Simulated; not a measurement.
**SnO2: uniaxial strain ε_xx = −3.00 %**

The reference is SnO2 in the rutile structure (space group P4_2/mnm, No. 136; a = 4.8276 Å, c = 3.2381 Å). Axes: x, y, z lie along a, b, c of the conventional cell.

One thing is altered: the cell is compressed by 3.00 % along x with no lateral relaxation, atoms relaxed at fixed cell.

Computed with DFT with PBE, PAW potentials and a 420 eV plane-wave cutoff, no spin-orbit coupling. Γ-centred 7×7×10 mesh, Fermi–Dirac width 0.05 eV.

| quantity | base | changed | shift |
|---|---|---|---|
| volume per atom | 12.58 Å³ | 12.20 Å³ | -0.38 Å³ |
| space group | P4_2/mnm (No. 136) | Pnnm (No. 58) | – |
| energy relative to the base (free energy F) | 0 meV/atom | +7.7 meV/atom | +7.7 meV/atom |
| pressure (mean of the normal stresses, compression positive) | 0.0 kbar | 51.8 kbar | +51.8 kbar |
| band gap (an upper bound: an edge found on the path is not a true extremum; the changed cell) | 0.68 eV | 0.98 eV | +0.30 eV |
| largest internal atomic displacement | – | 0.040 Å | – |
| stress (xx, yy, zz, yz, xz, xy; compression positive) | – | (6.64, 4.79, 4.11, 0.00, 0.00, 0.00) GPa | – |

Final structure:

```
SnO2
1.0
    4.68274     0.00000     0.00000
    0.00000     4.82757     0.00000
    0.00000     0.00000     3.23813
Sn O
2 4
Direct
  0.00000   0.00000   0.00000
  0.50000   0.50000   0.50000
  0.30006   0.31206   0.00000
  0.80006   0.18794   0.50000
  0.19994   0.81206   0.50000
  0.69994   0.68794   0.00000
```

No phonon test of stability was made.
